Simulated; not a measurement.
Data:

```xyz
5
Lattice="3.8581 0.0000 0.0000 0.0000 3.8581 0.0000 0.0000 0.0000 3.8581" Properties=species:S:1:pos:R:3 pbc="T T T"
K      0.0000     0.0000     0.0000
Nb     1.9290     1.9290     1.9290
O      0.0000     1.9290     1.9290
O      1.9290     1.9290     0.0000
O      1.9290     0.0000     1.9290
```

No spin polarisation.

All numbers come from PBE, without spin-orbit coupling, earlier PAW set. Settings: 8×8×8 k-points, 0.05 eV Fermi–Dirac smearing.

Task: Predict the gap character.

Result: Indirect, R → Γ.

Task: What smallest direct gap does the calculation give?

Result: 2.37 eV.

Task: What band gap does the calculation give?

Result: 1.79 eV.

Task: What is the computed width of the top valence band?

Result: 1.21 eV.

Load acts through the strain it causes; cell and atoms are relaxed under it. Stability against distortions was not tested. No other phases were tried under pressure. The cell was made from KNbO₃ in the cubic perovskite structure (space group Pm-3m, No. 221) by this change: pressure 30 GPa. Many cubic perovskites are stable only at high temperature; tilts and polar distortions were not tested. This is not the structure that KNbO3 has at room temperature and ambient pressure.
